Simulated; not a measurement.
Worked example: self-consistent single point of HfB2 (P1, 3 atoms in the cell) in the unnamed code.

Computed with PBE, PAW files (plane waves; the unnamed code).

The change in words: atoms moved at random. Reference geometry:
```
CELL_PARAMETERS angstrom
      1.59528    -2.76310     0.00000
      1.59528     2.76310     0.00000
      0.00000     0.00000     3.53603
ATOMIC_POSITIONS crystal
  Hf 0.00000 0.00000 0.00000
  B  0.33333 0.66667 0.50000
  B  0.66667 0.33333 0.50000
```

Reference input (self-consistent single point, DFT, PBE, plane waves, PAW files): kpoints.mp_grid.grid = 10 10 8; hamiltonian.xc = pbe; hamiltonian.pseudopotentials = {kind: paw} (an earlier, softer set of the program's PAW files); scf.occupations.method = gaussian; scf.occupations.width = 0.1 eV. This run's input differs from it in these lines:

Unnamed-code input:
```diff
@@ -6,5 +6,5 @@
   atoms:
-    - { symbol: Hf, position_ang: [0.000000, 0.000000, 0.000000] }
-    - { symbol: B, position_ang: [1.595277, 0.921034, 1.768014] }
-    - { symbol: B, position_ang: [1.595277, -0.921034, 1.768014] }
+    - { symbol: Hf, position_ang: [0.040180, 0.029153, 0.013048] }
+    - { symbol: B, position_ang: [1.541724, 0.915741, 1.773279] }
+    - { symbol: B, position_ang: [1.608649, -0.944898, 1.749701] }
 kpoints:
```

Output, abridged:

```
SCF iter   1: F=—  HF=-16037.595196 eV  |F-HF|=—  |Δ(HF+E_count)|=         —  Δρ=6.37e-2  dr2=2.06e0  ethr=3.10e-3  ⟨swp⟩=4.9  Hψ=32620  notcnv=0
all-band conjugate gradients solve this SCF's bands
preconditioner: auto → none
SCF iter   2: F=—  HF=-16037.142806 eV  |F-HF|=—  |Δ(HF+E_count)|=   4.52e-1  Δρ=3.40e-2  dr2=5.93e-1  ethr=3.10e-3  ⟨swp⟩=3.0  Hψ=17275  notcnv=0
   [... lines left out ...]
SCF iter   5: F=—  HF=-16036.951759 eV  |F-HF|=—  |Δ(HF+E_count)|=   2.98e-3  Δρ=9.32e-4  dr2=3.24e-4  ethr=4.54e-6  ⟨swp⟩=2.0  Hψ=14651  notcnv=0
SCF iter   6: F=—  HF=-16036.951531 eV  |F-HF|=—  |Δ(HF+E_count)|=   2.28e-4  Δρ=1.39e-4  dr2=8.99e-6  ethr=1.01e-6  ⟨swp⟩=2.0  Hψ=14577  notcnv=0
SCF iter   7: F=—  HF=-16036.951544 eV  |F-HF|=—  |Δ(HF+E_count)|=   1.23e-5  Δρ=4.27e-5  dr2=6.06e-7  ethr=2.81e-8  ⟨swp⟩=2.2  Hψ=14037  notcnv=0
SCF iter   8: F=-16036.951543 eV  HF=-16036.951544 eV  |F-HF|=6.74e-8  |Δ(HF+E_count)|=   1.75e-7  Δρ=1.39e-5  dr2=8.38e-8  ethr=3.13e-10  ⟨swp⟩=7.6  Hψ=46199  notcnv=0
SCF 1 converged in 8 iterations: F = -16036.951543 eV  dr2 = 8.38e-8
Free energy (F): -16036.951543 eV
Internal energy: -16036.950047 eV  (E = F + TS)
E sigma→0 (E₀):  -16036.950795 eV
Entropy (-TS):   -0.001496 eV (-0.499 meV/atom)
Fermi energy:    18.208881 eV
--- Forces (eV/Å), atoms counted from 1 ---
  atom   1  Hf    -0.73712540    -0.56142648    -0.25153431
  atom   2  B      1.17149969     0.01765155     0.00612085
  atom   3  B     -0.43437163     0.54376982     0.24556089
--- Stress (GPa, compression-positive) ---
       -9.482812       0.577472       0.191377
        0.577472      -9.628526       0.206413
        0.191379       0.206414      -7.815142
  P = ⅓ Tr σ = -8.9755 GPa (-89.755 kbar)
  The stress holds the Pulay correction. Without it, at fixed plane waves, as pw.x and ABINIT print it: P = -9.1037 GPa
```

The run converged in 8 iterations. Against the reference run the free energy rises by 22.1 meV/atom, the pressure goes from -9.78 to -8.98 GPa and the largest force goes from 0.000 to 1.172 eV/Å.

The starting cell has typed, rounded lattice constants, without a prior relaxation at this level. Its lattice was rescaled by a random factor within 2.5 % of one. For this run, on top of that: atoms moved at random. With a pressure of about -9 GPa the cell is away from its equilibrium volume at this level. Forces in this geometry exceed 1 eV/Å. The unnamed code's pressure includes its estimate of the finite-basis (Pulay) stress.

Cost on one core of a shared machine: roughly 50 s.
